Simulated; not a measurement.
The starting structures come from a database of crystals and need not be the phases stable at ambient conditions.

Input:

```
InP
1.0
    4.16811     0.00000     0.00000
    0.00000     6.83999     0.00000
    2.08406     0.00000     3.60969
In P
2 2
Direct
  0.66667   0.49980   0.66667
  0.33333   0.99980   0.33333
  0.66667   0.12520   0.66667
  0.33333   0.62520   0.33333
```

Space group of this cell: P6_3mc, wurtzite. The cell is taken as given.

Calculation: r2SCAN (plane waves, PAW).

The current runs along the normal of the first two printed vectors; no spin-orbit coupling. Scaled by the factor s: all lengths (ions clamped). Meshes 8×6×8 and 8×6 across the current in all rows.

```csv
s,mean pressure (GPa),band gap (eV)
0.98,4.8,?
1.00,0.1,1.11
1.02,-3.5,0.75
```

Q: Take the slope of the band gap against ln s from the two given rows, extrapolate to s = 0.98, and say what the run there gives.

A: Slope = (0.75 − 1.11) / ln 1.02 = -18.2 eV. The line gives 1.11 + (-18.2) × ln 0.98 = 1.48 eV. The run gives 1.47 eV, on the line within the rounding of the gaps.
